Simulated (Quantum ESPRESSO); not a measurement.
One base run on YMg6Al (P1, 8 atoms in the cell) and variants with one or two settings moved

```
CELL_PARAMETERS angstrom
      5.09293     0.00000     0.00000
      0.00000     3.11174     5.88688
      0.00000    -3.11174     5.88688
ATOMIC_POSITIONS crystal
  Y  0.49726 0.67736 0.67045
  Mg 0.50233 0.66562 0.17923
  Mg 0.51020 0.17695 0.66991
  Mg 0.99287 0.83860 0.32401
  Mg 0.01317 0.32930 0.83537
  Mg 0.98738 0.32434 0.30661
  Mg 0.00715 0.84188 0.83749
  Al 0.48964 0.14595 0.17693
```

Base run A: PBEsol, SSSP 1.1.2 efficiency (PBE) pseudopotentials run with Quantum ESPRESSO, self-consistent single point.

Its settings: ecutwfc = 40 Ry; ecutrho = 320 Ry; occupations = smearing; smearing = cold; degauss = 0.0073499 Ry; input_dft = pbesol; K_POINTS = automatic 3 3 3 0 0 0; conv_thr = 1e-09 Ry.

The starting cell comes from a database of computed structures (which also holds hypothetical and non-ambient phases and stackings), without a prior relaxation at this level. Its atoms were displaced at random from the sites of space group no. 38. Without a gap this mesh is coarse (it stands for a supercell whose shortest vector is 15 Å).

ΔF is the free energy per atom less that of run A. A dash stands where there is no value to compare (another energy zero or no entropy term, no result, no spin, no clean gap, or a mesh too coarse for one). Absolute energies have different zeros for different potentials, functionals, Hubbard and dispersion terms and are not compared across them.

Run A gave: pressure (GPa) -0.71; largest force (eV/Å) 0.485; k-points 14; valence electrons 26.

Runs:
- B: lattice scaled by 0.97; ecutwfc: 40 Ry → 24 Ry; ecutrho: 320 Ry → 192 Ry
- C: input_dft: pbesol → default; pseudopotentials: {Y: Y_pbe_v1.uspp.F.UPF, Mg: Mg.pbe-n-kjpaw_psl.0.3.0.UPF, Al: Al.pbe-n-kjpaw_psl.1.0.0.UPF} → {Y: y_lda_v1.4.uspp.F.UPF, Mg: mg_lda_v1.4.uspp.F.UPF, Al: al_lda_v1.uspp.F.UPF} [LDA (PZ)]
- D: degauss: 0.0073499 Ry → 0.02205 Ry
- E: K_POINTS: automatic 3 3 3 0 0 0 → automatic 3 3 3 0 0 1
- F: nosym: default → true
- G: conv_thr: 1e-09 Ry → 7.3e-07 Ry
- H: 2 x 1 x 1 supercell, mesh divided and rounded up; K_POINTS: automatic 3 3 3 0 0 0 → automatic 2 3 3 0 0 0
- I: ecutwfc: 40 Ry → 80 Ry; ecutrho: 320 Ry → 640 Ry
- J: occupations: smearing → tetrahedra_lin; smearing: cold → default; degauss: 0.0073499 Ry → default
- K: ecutwfc: 40 Ry → 85 Ry; ecutrho: 320 Ry → default; input_dft: pbesol → default; pseudopotentials: {Y: Y_pbe_v1.uspp.F.UPF, Mg: Mg.pbe-n-kjpaw_psl.0.3.0.UPF, Al: Al.pbe-n-kjpaw_psl.1.0.0.UPF} → {Y: Y.upf, Mg: Mg.upf, Al: Al.upf} [still PBEsol, with PseudoDojo standard norm-conserving potentials]

What does run C change against A?

The pressure goes from -0.71 to -2.24 GPa and the largest force goes from 0.485 to 0.435 eV/Å.

What does run D change against A?

The free energy hardly moves (within 1 meV/atom), the pressure stays near -0.77 GPa while the yy stress (positive for compression) goes from -0.36 to -0.74 GPa and the largest force goes from 0.485 to 0.502 eV/Å.

```tsv
run	ΔF (meV/atom)	pressure (GPa)	largest force (eV/Å)	k-points	valence electrons
A	0.00	-0.71	0.485	14	26
B	24.5	3.52	0.672	14	26
C	–	-2.24	0.435	14	74
D	0.29	-0.77	0.502	14	26
E	-0.90	-0.66	0.555	28	26
F	0.00	-0.71	0.485	14	26
G	0.00	-0.72	0.485	14	26
H	-4.0	-0.82	0.513	10	52
I	-0.50	-0.71	0.485	14	26
J	14.6	-0.72	0.486	14	26
K	–	-0.69	0.486	14	74
```
